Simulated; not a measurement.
Consider a periodic stack without vacuum, TiAl (1 0 1) on monoclinic HfO2 (1 0 0) (film strained to the substrate, faces as cut): substrate slab Hf8O20, film Ti8Al8, surface cells [[0, 1], [-1, 0]] and [[2, 0], [0, 1]], film strained by -5.3 and +5.2 %, faces O/O and AlTi/AlTi as cut (like faces can put a slab off its formula). Its start:

```
CELL_PARAMETERS angstrom
      5.35245     0.00000    -0.01095
      0.00000     5.21201     0.03187
     -2.72460     1.00290    20.64471
ATOMIC_POSITIONS crystal
  Hf 0.42727 0.51354 0.23506
  Hf 0.01599 0.47422 0.10375
  Hf 0.53149 0.04772 0.10006
  Hf 0.92191 0.94301 0.23614
  O  0.57950 0.80876 0.18578
  O  0.85706 0.19257 0.15725
  O  0.36280 0.31064 0.15508
  O  0.08250 0.67116 0.18872
  O  0.66581 0.34965 0.04001
  O  0.81972 0.82054 0.06925
  O  0.28284 0.72195 0.05497
  O  0.17840 0.20820 0.04316
  Hf 0.42740 0.44772 0.48230
  Hf 0.00866 0.41874 0.34987
  Hf 0.50233 0.98909 0.34710
  Hf 0.89775 0.89498 0.48116
  O  0.55714 0.75441 0.43281
  O  0.85039 0.12166 0.39829
  O  0.35048 0.25278 0.40011
  O  0.06591 0.60258 0.43756
  O  0.68769 0.22713 0.28155
  O  0.74790 0.71102 0.30639
  O  0.24807 0.70995 0.30754
  O  0.18759 0.20708 0.28214
  O  0.70514 0.19027 0.52519
  O  0.78236 0.64487 0.55348
  O  0.30404 0.57291 0.56674
  O  0.20267 0.09144 0.52880
  Ti 0.57579 0.34431 0.62391
  Ti 0.01580 0.33420 0.59074
  Al 0.31445 0.88337 0.61148
  Al 0.82201 0.84590 0.63082
  Ti 0.63859 0.04268 0.73507
  Ti 0.13641 0.06062 0.72900
  Al 0.37804 0.55832 0.72785
  Al 0.88858 0.53442 0.73489
  Ti 0.69165 0.73377 0.84087
  Ti 0.19337 0.72528 0.84717
  Al 0.44261 0.24736 0.84151
  Al 0.95623 0.21602 0.85190
  Ti 0.77555 0.44408 0.95318
  Ti 0.31238 0.46752 0.97584
  Al 0.52971 0.94517 0.94425
  Al 0.02476 0.92350 0.00728
```

The start was prepared with a machine-learned potential, and the result is one local minimum, with the in-plane cell held and forces under 0.04 eV/Å; the film can end far from its bulk form.

Method: PBE (plane waves to 420 eV, PAW). Spin–orbit coupling is left out; the runs are not spin-polarised; PBE gaps are too small against experiment. Its k-point mesh 5×5×1, Fermi–Dirac width 0.05 eV.

### Question
Predict the relaxed interface.

### Answer
* **interface area**: 27.9 Å²
* **period**: 20.55 Å
* **gaps between the outermost planes at the two interfaces**: 0.56 and 0.55 Å
* **O–Ti contacts across the interfaces within 1.22 times the sum of covalent radii**: 12, mean 2.15 Å
* **Hf–Ti contacts across the interfaces within 1.22 times the sum of covalent radii**: 10, mean 3.53 Å
* **Al–Hf contacts across the interfaces within 1.22 times the sum of covalent radii**: 7, mean 3.34 Å
* **Al–O contacts across the interfaces within 1.22 times the sum of covalent radii**: 6, mean 1.87 Å
